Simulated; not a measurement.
Starting structure for the (113) surface of silicon, from a spin-polarised start, 1 pair of surface atoms bonded, H on both atoms of one pair (paired Si at depth 0.0 Å) alone (bottom of the slab: built like the top, H on every dangling bond, free).

```yaml
crystal:
  lattice:
    - [7.73575, 0.00000, 0.00000]
    - [1.93394, 6.41414, 0.00000]
    - [0.00000, 0.00000, 32.50000]
  atoms:
    - { symbol: Si, position: [0.10077, 0.00000, 0.29067] }
    - { symbol: Si, position: [0.39923, 0.00000, 0.29067] }
    - { symbol: Si, position: [0.40909, 0.36364, 0.30336] }
    - { symbol: Si, position: [0.90909, 0.36364, 0.30336] }
    - { symbol: Si, position: [0.13636, 0.45455, 0.34142] }
    - { symbol: Si, position: [0.63636, 0.45455, 0.34142] }
    - { symbol: Si, position: [0.54545, 0.81818, 0.35410] }
    - { symbol: Si, position: [0.04545, 0.81818, 0.35410] }
    - { symbol: Si, position: [0.27273, 0.90909, 0.39216] }
    - { symbol: Si, position: [0.77273, 0.90909, 0.39216] }
    - { symbol: Si, position: [0.68182, 0.27273, 0.40485] }
    - { symbol: Si, position: [0.18182, 0.27273, 0.40485] }
    - { symbol: Si, position: [0.40909, 0.36364, 0.44291] }
    - { symbol: Si, position: [0.90909, 0.36364, 0.44291] }
    - { symbol: Si, position: [0.81818, 0.72727, 0.45560] }
    - { symbol: Si, position: [0.31818, 0.72727, 0.45560] }
    - { symbol: Si, position: [0.54545, 0.81818, 0.49366] }
    - { symbol: Si, position: [0.04545, 0.81818, 0.49366] }
    - { symbol: Si, position: [0.95455, 0.18182, 0.50634] }
    - { symbol: Si, position: [0.45455, 0.18182, 0.50634] }
    - { symbol: Si, position: [0.68182, 0.27273, 0.54440] }
    - { symbol: Si, position: [0.18182, 0.27273, 0.54440] }
    - { symbol: Si, position: [0.09091, 0.63636, 0.55709] }
    - { symbol: Si, position: [0.59091, 0.63636, 0.55709] }
    - { symbol: Si, position: [0.81818, 0.72727, 0.59515] }
    - { symbol: Si, position: [0.31818, 0.72727, 0.59515] }
    - { symbol: Si, position: [0.22727, 0.09091, 0.60784] }
    - { symbol: Si, position: [0.72727, 0.09091, 0.60784] }
    - { symbol: Si, position: [0.95455, 0.18182, 0.64590] }
    - { symbol: Si, position: [0.45455, 0.18182, 0.64590] }
    - { symbol: Si, position: [0.36364, 0.54545, 0.65858] }
    - { symbol: Si, position: [0.86364, 0.54545, 0.65858] }
    - { symbol: Si, position: [0.09091, 0.63636, 0.69664] }
    - { symbol: Si, position: [0.59091, 0.63636, 0.69664] }
    - { symbol: Si, position: [0.39923, 0.00000, 0.70933] }
    - { symbol: Si, position: [0.10077, 0.00000, 0.70933] }
    - { symbol: H, position: [0.06183, 0.93987, 0.24862] }
    - { symbol: H, position: [0.46823, 0.93987, 0.24862] }
    - { symbol: H, position: [0.38069, 0.47724, 0.26372] }
    - { symbol: H, position: [0.88069, 0.47724, 0.26372] }
    - { symbol: H, position: [0.43817, 0.06013, 0.75138] }
    - { symbol: H, position: [0.03177, 0.06013, 0.75138] }
```

Calculation: PBE (plane waves to 420 eV, PAW).

Model: 42-atom slab, 16.3 Å thick at the start with caps and adatoms, 4x5x1 mesh, Fermi-Dirac 0.025 eV, dipole correction, 4 atoms held, the rest relaxed; no symmetry held; spin-polarised from one start with parallel moments (other orders not tried), no spin-orbit, no U. Held atoms (counted from 1): 17, 18, 19, 20.

Question: Which atoms move most when this structure relaxes, how far, and what energy is gained?

Answer: the energy falls by 0.99 eV. In PBE it lies 0.11 eV a 1x1 cell over the lowest computed structure of the same composition (1 pair of surface atoms bonded, H on all but both atoms of one pair (paired Si at depth 0.0 Å), spin-polarised start). Moves over a fifth of the largest (Å, atoms counted from 1):

```csv
atom,Δx,Δy,Δz
H41,0.21,0.18,-0.24
H37,-0.20,-0.15,0.25
H42,-0.14,0.18,-0.19
H38,0.13,-0.16,0.20
Si1,-0.07,0.06,0.14
Si35,0.06,-0.05,-0.13
Si2,0.04,0.03,0.13
Si33,0.08,0.08,-0.06
Si36,-0.04,-0.02,-0.11
Si34,-0.08,0.05,-0.07
H39,-0.09,-0.06,-0.01
Si5,0.02,0.08,0.06
Si32,0.01,0.07,0.07
Si3,-0.07,-0.05,0.02
Si4,0.08,-0.01,0.03
Si6,-0.01,-0.07,-0.06
Si7,-0.06,-0.05,-0.03
Si8,0.06,0.06,0.04
Si9,0.02,-0.01,0.08
Si28,0.03,-0.01,0.08
Si29,0.06,0.05,0.04
Si31,-0.01,-0.07,-0.05
H40,0.09,-0.01,0.01
Si10,-0.03,0.01,-0.07
Si27,-0.02,0.01,-0.07
Si30,-0.06,-0.05,-0.03
```

Path of the relaxation:

| step | E − E_final (eV) | largest force component (eV/Å) |
|---|---|---|
| 1 | 0.992 | 1.236 |
| 2 | 0.079 | 0.414 |
| 3 | 0.009 | 0.120 |
| 4 | 0.002 | 0.060 |
| 5 | 0.000 | 0.013 |
